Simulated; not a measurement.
Input for (BaTiO3)4/(PbTiO3)4 cubic perovskite (001) superlattice on PbTiO3 (BaTiO3 and PbTiO3 held in this type, which need not be the stable form; untilted and non-polar, as the cell's symmetry holds it, where a distortion can lie lower):

Input:
```yaml
crystal:
  lattice:
    - [3.966525508, 0.0, 0.0]
    - [0.0, 3.966525508, 0.0]
    - [0.0, 0.0, 32.207787472]
  atoms:
    - { symbol: Ba, position: [0.0, 0.0, 0.0] }
    - { symbol: O, position: [0.5, 0.5, 0.0] }
    - { symbol: Ti, position: [0.5, 0.5, 0.0634229] }
    - { symbol: O, position: [0.5, 0.0, 0.0634229] }
    - { symbol: O, position: [0.0, 0.5, 0.0634229] }
    - { symbol: Ba, position: [0.0, 0.0, 0.1268458] }
    - { symbol: O, position: [0.5, 0.5, 0.1268458] }
    - { symbol: Ti, position: [0.5, 0.5, 0.1902686] }
    - { symbol: O, position: [0.5, 0.0, 0.1902686] }
    - { symbol: O, position: [0.0, 0.5, 0.1902686] }
    - { symbol: Ba, position: [0.0, 0.0, 0.2536915] }
    - { symbol: O, position: [0.5, 0.5, 0.2536915] }
    - { symbol: Ti, position: [0.5, 0.5, 0.3171144] }
    - { symbol: O, position: [0.5, 0.0, 0.3171144] }
    - { symbol: O, position: [0.0, 0.5, 0.3171144] }
    - { symbol: Ba, position: [0.0, 0.0, 0.3805373] }
    - { symbol: O, position: [0.5, 0.5, 0.3805373] }
    - { symbol: Ti, position: [0.5, 0.5, 0.4439602] }
    - { symbol: O, position: [0.5, 0.0, 0.4439602] }
    - { symbol: O, position: [0.0, 0.5, 0.4439602] }
    - { symbol: Pb, position: [0.0, 0.0, 0.5055373] }
    - { symbol: O, position: [0.5, 0.5, 0.5055373] }
    - { symbol: Ti, position: [0.5, 0.5, 0.5671144] }
    - { symbol: O, position: [0.5, 0.0, 0.5671144] }
    - { symbol: O, position: [0.0, 0.5, 0.5671144] }
    - { symbol: Pb, position: [0.0, 0.0, 0.6286915] }
    - { symbol: O, position: [0.5, 0.5, 0.6286915] }
    - { symbol: Ti, position: [0.5, 0.5, 0.6902686] }
    - { symbol: O, position: [0.5, 0.0, 0.6902686] }
    - { symbol: O, position: [0.0, 0.5, 0.6902686] }
    - { symbol: Pb, position: [0.0, 0.0, 0.7518458] }
    - { symbol: O, position: [0.5, 0.5, 0.7518458] }
    - { symbol: Ti, position: [0.5, 0.5, 0.8134229] }
    - { symbol: O, position: [0.5, 0.0, 0.8134229] }
    - { symbol: O, position: [0.0, 0.5, 0.8134229] }
    - { symbol: Pb, position: [0.0, 0.0, 0.875] }
    - { symbol: O, position: [0.5, 0.5, 0.875] }
    - { symbol: Ti, position: [0.5, 0.5, 0.9365771] }
    - { symbol: O, position: [0.5, 0.0, 0.9365771] }
    - { symbol: O, position: [0.0, 0.5, 0.9365771] }
basis:
  ecutwfc: 420
  ecutrho_ratio: 4
  xc_grid: 2
kpoints:
  mp_grid: { grid: [6, 6, 1] }
hamiltonian:
  xc: pbe
  dispersion: none
  pseudopotentials: { kind: paw }
scf:
  n_extra_bands: 23
  occupations: { method: fermi_dirac, width: 0.01 }
output:
  forces: true
  stress: true
  eigenstates:
    kpoints:
      - [0, 0, 0]
      - [0, 0, 0.5]
      - [0.5, 0.5, 0]
      - [0.5, 0, 0]
      - [0, 0.5, 0]
    e_range: [-4.0, 6.0]
    localisation: true
relax:
  f_tol: 0.02
  max_steps: 60
  cell: { fix: [a, b, angles], stress_tol: 0.08 }
```

Level of theory: PBE (plane waves to 420 eV, PAW). Scalar-relativistic, without spin–orbit coupling; the runs are not spin-polarised. Its k-point mesh 6×6×1, Fermi–Dirac width 0.01 eV.

Problem. What does the end of the output print (band table and long remarks left out, numbers rounded to eight decimals)?

Solution. 
```
SCF converged after 6 iterations
Free energy (F): -105087.535759 eV
Harris-Foulkes:  -105087.535759 eV  (|F-HF|=7.28e-11)
Internal energy: -105087.535759 eV  (E = F + TS)
E sigma→0 (E₀):  -105087.535759 eV
Fermi energy:    11.307224 eV
--- Per-component energies (eV) ---
  E_band       = -1217.330445
  E_kinetic    = 8212.447835
  E_local      = -21963.640501  (includes V_loc(G=0)·N_el)
  E_nonlocal   = 2799.110014
  E_hartree    = 8858.930236
  E_xc         = -4136.407392
  E_vxc        = -4346.795688  (∫ρ·V_xc dr)
  E_paw        = -74656.973509  (= ΣΔE_a)
  E_vpaw       = -3636.372091  (= ΣTr[D̂ρ^β])
  E_aug_tail   = 0.059894  (compensation charges beyond the density's cutoff)
  E_ewald      = -24201.062336
  E_smearing   = 0.000000  (= −TS)
  E_closure    = 0.000000  (closes the sum)
  Σ components = -105087.535759   (vs F -105087.535759, Δ=0.00e0)
--- Forces (eV/Å), atoms counted from 1 ---
  atom   1  Ba     0.00000000     0.00000000     0.00079086
  atom   2  O      0.00000000     0.00000000    -0.00851792
  atom   3  Ti     0.00000000     0.00000000     0.00229964
  atom   4  O      0.00000000     0.00000000     0.00247603
  atom   5  O      0.00000000     0.00000000     0.00247603
  atom   6  Ba     0.00000000     0.00000000     0.00005217
  atom   7  O     0.00000000     0.00000000     0.00001933
  atom   8  Ti     0.00000000     0.00000000     0.00000000
  atom   9  O     0.00000000     0.00000000     0.00000000
  atom  10  O      0.00000000     0.00000000     0.00000000
  atom  11  Ba     0.00000000     0.00000000    -0.00005217
  atom  12  O      0.00000000     0.00000000    -0.00001933
  atom  13  Ti     0.00000000     0.00000000    -0.00229964
  atom  14  O      0.00000000     0.00000000    -0.00247603
  atom  15  O      0.00000000     0.00000000    -0.00247603
  atom  16  Ba     0.00000000     0.00000000    -0.00079086
  atom  17  O      0.00000000     0.00000000     0.00851792
  atom  18  Ti    0.00000000     0.00000000     0.00105759
  atom  19  O      0.00000000     0.00000000     0.00129557
  atom  20  O      0.00000000     0.00000000     0.00129557
  atom  21  Pb     0.00000000     0.00000000    -0.00445506
  atom  22  O      0.00000000     0.00000000    -0.00436835
  atom  23  Ti     0.00000000     0.00000000    -0.00519678
  atom  24  O      0.00000000     0.00000000     0.00040578
  atom  25  O      0.00000000     0.00000000     0.00040578
  atom  26  Pb     0.00000000     0.00000000    -0.00024516
  atom  27  O      0.00000000     0.00000000    -0.00180795
  atom  28  Ti     0.00000000     0.00000000     0.00000000
  atom  29  O     0.00000000    0.00000000     0.00000000
  atom  30  O      0.00000000     0.00000000     0.00000000
  atom  31  Pb     0.00000000     0.00000000     0.00024516
  atom  32  O      0.00000000     0.00000000     0.00180795
  atom  33  Ti     0.00000000     0.00000000     0.00519678
  atom  34  O      0.00000000     0.00000000    -0.00040578
  atom  35  O      0.00000000     0.00000000    -0.00040578
  atom  36  Pb     0.00000000     0.00000000     0.00445506
  atom  37  O      0.00000000     0.00000000     0.00436835
  atom  38  Ti    0.00000000     0.00000000    -0.00105759
  atom  39  O      0.00000000     0.00000000    -0.00129557
  atom  40  O      0.00000000     0.00000000    -0.00129557
  max |Σ_I F_I| component: 1.39e-17 eV/Å
--- Stress (GPa, compression-positive) ---
        2.209216       0.000000       0.000000
        0.000000       2.209216       0.000000
        0.000000       0.000000      -0.056775
  P = ⅓ Tr σ = 1.4539 GPa (14.539 kbar)
--- Relaxed structure (4 steps of the walk, 3 accepted, 1 SCFs on fresh bases) ---
  F+E_penalty+E_count = -105087.53575865 eV   max|allowed force component| = 8.518e-3 eV/Å   (the final SCF, on the basis selected at the relaxed cell)
  cell:  # Å, volume = 505.1495 Å³
    - [3.96652551, 0.0, 0.0]
    - [0.0, 3.96652551, 0.0]
    - [0.0, 0.0, 32.10697510]
  atoms:
    - { symbol: Ba, position: [0.0, 0.0, 0.00055526] }
    - { symbol: O, position: [0.50000000, 0.50000000, 0.00062726] }
    - { symbol: Ti, position: [0.50000000, 0.50000000, 0.06376012] }
    - { symbol: O, position: [0.50000000, 0.0, 0.06375206] }
    - { symbol: O, position: [0.0, 0.50000000, 0.06375206] }
    - { symbol: Ba, position: [0.0, 0.0, 0.12703637] }
    - { symbol: O, position: [0.50000000, 0.50000000, 0.12703376] }
    - { symbol: Ti, position: [0.50000000, 0.50000000, 0.19026864] }
    - { symbol: O, position: [0.50000000, 0.0, 0.19026864] }
    - { symbol: O, position: [0.0, 0.50000000, 0.19026864] }
    - { symbol: Ba, position: [0.0, 0.0, 0.25350092] }
    - { symbol: O, position: [0.50000000, 0.50000000, 0.25350352] }
    - { symbol: Ti, position: [0.50000000, 0.50000000, 0.31677717] }
    - { symbol: O, position: [0.50000000, 0.0, 0.31678523] }
    - { symbol: O, position: [0.0, 0.50000000, 0.31678523] }
    - { symbol: Ba, position: [0.0, 0.0, 0.37998202] }
    - { symbol: O, position: [0.50000000, 0.50000000, 0.37991002] }
    - { symbol: Ti, position: [0.50000000, 0.50000000, 0.44335025] }
    - { symbol: O, position: [0.50000000, 0.0, 0.44325466] }
    - { symbol: O, position: [0.0, 0.50000000, 0.44325466] }
    - { symbol: Pb, position: [0.0, 0.0, 0.50487605] }
    - { symbol: O, position: [0.50000000, 0.50000000, 0.50486988] }
    - { symbol: Ti, position: [0.50000000, 0.50000000, 0.56681817] }
    - { symbol: O, position: [0.50000000, 0.0, 0.56679279] }
    - { symbol: O, position: [0.0, 0.50000000, 0.56679279] }
    - { symbol: Pb, position: [0.0, 0.0, 0.62845098] }
    - { symbol: O, position: [0.50000000, 0.50000000, 0.62849377] }
    - { symbol: Ti, position: [0.50000000, 0.50000000, 0.69026864] }
    - { symbol: O, position: [0.50000000, 0.0, 0.69026864] }
    - { symbol: O, position: [0.0, 0.50000000, 0.69026864] }
    - { symbol: Pb, position: [0.0, 0.0, 0.75208631] }
    - { symbol: O, position: [0.50000000, 0.50000000, 0.75204351] }
    - { symbol: Ti, position: [0.50000000, 0.50000000, 0.81371912] }
    - { symbol: O, position: [0.50000000, 0.0, 0.81374450] }
    - { symbol: O, position: [0.0, 0.50000000, 0.81374450] }
    - { symbol: Pb, position: [0.0, 0.0, 0.87566123] }
    - { symbol: O, position: [0.50000000, 0.50000000, 0.87566740] }
    - { symbol: Ti, position: [0.50000000, 0.50000000, 0.93718703] }
    - { symbol: O, position: [0.50000000, 0.0, 0.93728263] }
    - { symbol: O, position: [0.0, 0.50000000, 0.93728263] }
```

Cost: roughly 8 core-minutes.
